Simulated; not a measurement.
zinc blende CdS, (110) cell (CdS held in this type, which need not be the stable form), on its own PBE lattice.

```xyz
4
Lattice="4.1902 0.0000 0.0000 0.0000 5.9253 0.0000 0.0000 0.0000 4.1902" Properties=species:S:1:pos:R:3 pbc="T T T"
Cd     0.0000     0.0000     0.0000
S      2.0951     1.4813     0.0000
Cd     2.0951     2.9626     2.0951
S      0.0000     4.4440     2.0951
```

Methods: PBE (plane waves to 420 eV, PAW); r2SCAN (plane waves to 500 eV, PAW); PBE with spin-orbit coupling (plane waves to 420 eV, PAW); HSE06 (plane waves to 420 eV, PAW); HSE06 with spin-orbit coupling (plane waves to 420 eV, PAW). Geometries and values that name no level are of the first. Values not marked SOC have no spin–orbit coupling; PBE gaps are too small against experiment. Its k-point mesh 7×5×7, Fermi–Dirac width 0.01 eV. HSE06 ran on meshes of its own (5×4×5, 4×3×4); its edges and gaps are taken over the mesh and over extra points off it, mostly where PBE has its edges.

All levels ran on one geometry.

```tsv
level	mesh	gap (eV)	valence edge over the mean potential (eV)	conduction edge (eV)
PBE	7×5×7	1.04	0.91	1.95
r2SCAN	7×5×7	1.49	0.64	2.12
HSE06	5×4×5	?	?	?
PBE+SOC	7×5×7	1.03	0.92	1.95
HSE06+SOC	4×3×4	?	?	?
```

What belongs in the gaps?


- HSE06, gap (eV): 2.04
- HSE06, valence edge over the mean potential (eV): 0.26
- HSE06, conduction edge (eV): 2.31
- HSE06+SOC, gap (eV): 2.02
- HSE06+SOC, valence edge over the mean potential (eV): 0.29
- HSE06+SOC, conduction edge (eV): 2.31

How far does the split-off band lie under the valence top at Γ?

0.05 eV (PBE+SOC), 0.07 eV (HSE06+SOC).
